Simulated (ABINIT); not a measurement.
**Short convergence ladders for a (100) slab of AlB2 (cut from a parent of space group no. 191; 6 atoms in the cell)**

```
CELL_PARAMETERS angstrom
      3.00097     0.00000     0.00000
      0.00000     3.25022     0.00000
      0.00000     0.00000    18.33150
ATOMIC_POSITIONS crystal
  Al 0.25000 0.00000 0.42911
  B  0.75000 0.50000 0.38186
  B  0.75000 0.50000 0.47637
  Al 0.75000 0.00000 0.57089
  B  0.25000 0.50000 0.52363
  B  0.25000 0.50000 0.61814
```

Base method: PBEsol, PAW (JTH v2.0 PBE PAW, files made for PBE) (plane waves; ABINIT 10.0.3).

Base settings: pseudos = [Al.GGA_PBE-JTH.xml, B.GGA_PBE-JTH.xml]; ecut = 42 Ry; pawecutdg = 84 Ry; pawxcdev = 0; ixc = -116133; occopt = 7; tsmear = 0.1 eV; ngkpt = 5 5 1; nshiftk = 1; shiftk = 0 0 0.

The count of work is k-points × plane waves × bands × iterations; it is no time. Core times come from one kind of shared machine, to one figure; runs under 30 s give none.

**The vacuum**

The mesh stays at the base's, so the ladder's end is converged at best in this setting alone.

Only quantities that move along the ladder and can be compared are tabulated.

| vacuum between outermost atoms (Å) | free energy less the last step's (meV/atom) | largest difference of a force vector from the last step's (eV/Å) | count of work / last | core time / last (rough) |
|---|---|---|---|---|
| 3.0 | 26.84 | 0.330 | 0.079 | 0.1 |
| 5.0 | 1.65 | 0.040 | 0.12 | 0.2 |
| 7.0 | -0.03 | 0.002 | 0.17 | 0.2 |
| 10.0 | -0.01 | 0.000 | 0.25 | 0.3 |
| 14.0 | 0.00 | 0.000 | 0.36 | 0.5 |
| 30.0 | 0.00 | 0.000 | 1.0 | 1 |

Smallest vacuum between outermost atoms (Å) that holds the forces within 0.02 eV/Å of the last step, with all finer ones: 7.0, at 0.17 of the last step's count of work and about 0.2 of the last step's time; the step before is off by 0.040 eV/Å.

Smallest vacuum between outermost atoms (Å) that holds the free energy within 0.5 meV/atom of the last step, with all finer ones: 7.0, at 0.17 of the last step's count of work and about 0.2 of the last step's time; the step before is off by 1.7 meV/atom.

**The k-point mesh**

Only quantities that move along the ladder and can be compared are tabulated.

```csv
ngkpt,free energy less the last step's (meV/atom),largest difference of a force vector from the last step's (eV/Å),count of work / last,core time / last (rough)
2 2 1,118.04,0.870,0.059,0.2
3 3 1,113.38,1.474,0.12,0.3
5 5 1,5.37,0.348,0.26,0.5
6 6 1,-12.85,0.325,0.44,0.6
11 10 1,0.00,0.000,1.0,1
```

Coarsest ngkpt that holds the forces within 0.02 eV/Å: not settled: the last two steps still differ by 0.33 eV/Å, over half the tolerance, so the ladder does not show it.

Coarsest ngkpt that holds the free energy within 5 meV/atom: not settled: the last two steps still differ by 13 meV/atom, over half the tolerance, so the ladder does not show it.

**The plane-wave cutoff**

Moved along: pawecutdg.

The mesh stays at the base's, so the ladder's end is converged at best in this setting alone.

Only quantities that move along the ladder and can be compared are tabulated.

| ecut | free energy less the last step's (meV/atom) | largest difference of a force vector from the last step's (eV/Å) | count of work / last | core time / last (rough) |
|---|---|---|---|---|
| 20 Ry | 22.17 | 0.034 | 0.11 | 0.3 |
| 30 Ry | 7.22 | 0.014 | 0.19 | 0.2 |
| 42 Ry | 1.43 | 0.002 | 0.34 | 0.5 |
| 50 Ry | 0.49 | 0.001 | 0.44 | 0.4 |
| 84 Ry | 0.00 | 0.000 | 1.0 | 1 |

Coarsest ecut that holds the forces within 0.005 eV/Å of the last step, with all finer ones: 42 Ry, at 0.34 of the last step's count of work; the step before is off by 0.014 eV/Å.

Coarsest ecut that holds the free energy within 2 meV/atom of the last step, with all finer ones: 42 Ry, at 0.34 of the last step's count of work; the step before is off by 7.2 meV/atom.

On the base run: the starting cell has typed, rounded lattice constants, without a prior relaxation at this level. The slab is cut from that crystal, and its faces are unrelaxed. Its lattice was rescaled by up to half a per cent. Spin polarisation is off, though cut faces can carry moments; the slab shows no gap. The potentials were made for another functional than the one used. In the base run, forces exceed 1 eV/Å. Without a gap this mesh is coarse (it stands for a supercell whose shortest in-plane vector is 15 Å).
